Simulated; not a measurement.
A 65-atom cell of Cl interstitial in silicon, charge −1, off equilibrium (a step of a relaxation). These are PBE, PAW (plane waves to 420 eV) values and carry that method's errors. 2×2×2 shifted k-points, no spin polarisation. The relaxation began from host sites, with small random moves. Other starts of this defect can end lower.

```
65
Lattice="10.940 0.000 0.000 0.000 10.940 0.000 0.000 0.000 10.940" Properties=species:S:1:pos:R:3 pbc="T T T"
Si    -0.030    -0.034    -0.109
Si    -0.016     2.796     2.675
Si     1.288     1.281     1.294
Si     1.311     4.204     4.193
Si     2.782    -0.066     2.688
Si     2.705     2.700     0.014
Si     4.163     1.277     4.159
Si     4.080     4.089     1.392
Si     0.018     0.022     5.462
Si    -0.001     2.751     8.190
Si     1.382     1.395     6.840
Si     1.351     4.106     9.587
Si     2.748     0.006     8.185
Si     2.782     2.829     5.550
Si     4.105     1.362     9.587
Si     4.132     4.139     6.946
Si    -0.032     5.462     0.017
Si    -0.006     8.222     2.722
Si     1.350     6.831     1.369
Si     1.405     9.585     4.075
Si     2.723     5.471     2.760
Si     2.721     8.169    -0.025
Si     4.110     6.827     4.111
Si     4.116     9.469     1.342
Si    -0.040     5.588     5.500
Si    -0.010     8.214     8.202
Si     1.380     6.873     6.869
Si     1.387     9.552     9.534
Si     2.725     5.497     8.246
Si     2.749     8.215     5.471
Si     4.115     6.837     9.582
Si     4.137     9.583     6.827
Si     5.457    -0.032     0.016
Si     5.462     2.709     2.766
Si     6.827     1.355     1.367
Si     6.818     4.099     4.116
Si     8.224     0.005     2.725
Si     8.179     2.722    -0.016
Si     9.595     1.406     4.081
Si     9.484     4.121     1.353
Si     5.579    -0.029     5.495
Si     5.495     2.727     8.242
Si     6.876     1.378     6.861
Si     6.836     4.107     9.585
Si     8.211    -0.010     8.206
Si     8.225     2.742     5.463
Si     9.547     1.389     9.541
Si     9.577     4.133     6.827
Si     5.454     5.450     0.018
Si     5.494     8.180     2.744
Si     6.830     6.829     1.365
Si     6.879     9.551     4.091
Si     8.174     5.488     2.751
Si     8.197     8.196    -0.001
Si     9.545     6.879     4.089
Si     9.576     9.582     1.336
Si     5.465     5.466     5.502
Si     5.473     8.207     8.213
Si     6.840     6.845     6.845
Si     6.838     9.573     9.576
Si     8.199     5.472     8.215
Si     8.210     8.210     5.481
Si     9.571     6.842     9.575
Si     9.585     9.585     6.825
Cl     2.047     2.040     3.472
```

Task: Which atoms (counted from 1) feel the largest forces, and how much energy is released by the end of this relaxation?

Result: 
```csv
atom,Fx,Fy,Fz,size (eV/Å)
Si2,-1.11,0.39,-0.25,1.20
Si7,1.04,-0.03,0.49,1.15
Si5,0.48,-0.85,-0.56,1.12
Si14,0.47,0.04,0.88,1.00
Si4,-0.29,0.89,0.10,0.94
Si3,-0.11,-0.15,-0.83,0.85
```
Relaxation lowers the energy by 1.03 eV.
